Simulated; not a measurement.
ZnSnP2: pressure series

The parent structure is ZnSnP₂ in the chalcopyrite structure (space group I-42d, No. 122).

Space group I-42d (No. 122); a = 5.702 Å, b = 5.702 Å, c = 11.436 Å, α = 90.00°, β = 90.00°, γ = 90.00°

```
atom  site  symmetry       x       y       z
----  ----  --------  ------  ------  ------
Zn      4a      -4..  0.0000  0.0000  0.0000
Sn      4b      -4..  0.0000  0.0000  0.5000
P       8d       .2.  0.2500  0.2722  0.3750
```
(The calculation used a cell of 8 atoms; values per cell refer to that cell.)

Cell and atoms are relaxed at each pressure.

The values are results of PBE (PAW; 420 eV plane waves; no spin-orbit coupling), not measurements.

```csv
change,band gap,lattice parameter a
base,0.68 eV,570.2 pm
pressure 0.9 GPa,(withheld),567.8 pm
pressure 2.1 GPa,(withheld),564.4 pm
pressure 4.5 GPa,(withheld),558.7 pm
pressure 9 GPa,1.16 eV,549.8 pm
pressure 15 GPa,1.04 eV,540.1 pm
```

Some entries are withheld; estimate them.


- pressure 0.9 GPa, band gap: 0.75 eV
- pressure 2.1 GPa, band gap: 0.83 eV
- pressure 4.5 GPa, band gap: 0.97 eV

Load acts through the strain it causes; cell and atoms are relaxed under it. No phonon test of stability was made. No other phases were tried under pressure.
